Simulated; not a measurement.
```xyz
16
Lattice="3.5913 0.0000 0.0000 -1.7957 3.1102 0.0000 0.0000 0.0000 45.8600" Properties=species:S:1:pos:R:3 pbc="T T T"
S      1.7957     1.0367     8.1498
Ga     0.0000     2.0735     9.2417
Ga     0.0000     2.0735    11.6914
S      1.7957     1.0367    12.7819
S      1.7957     1.0367    16.4623
Ga     0.0000     2.0735    17.5522
Ga     0.0000     2.0735    20.0008
S      1.7957     1.0367    21.0904
S      1.7957     1.0367    24.7696
Ga     0.0000     2.0735    25.8592
Ga     0.0000     2.0735    28.3078
S      1.7957     1.0367    29.3977
S      1.7957     1.0367    33.0781
Ga     0.0000     2.0735    34.1686
Ga     0.0000     2.0735    36.6183
S      1.7957     1.0367    37.7102
```

Level of theory: PBE+D3(BJ) (plane waves to 420 eV, PAW). Scalar-relativistic, without spin–orbit coupling; PBE gaps are too small against experiment. Its k-point mesh 9×9×1, Fermi–Dirac width 0.01 eV. A dipole correction is on.

Question: Name the layers and their stacking, and give its gap.

Answer: 4 layers of GaS, started at parallel, no shift (facing S atop S, which symmetry holds and which is mostly a maximum against sliding).
step of the vacuum level across the stack (top less bottom): 0.00 eV
PBE gap over the mesh and listed points off it: 2.03 eV, indirect (lowest direct gap 2.11 eV)
valence and conduction edges under the vacuum level of the lower face: 5.90 and 3.87 eV
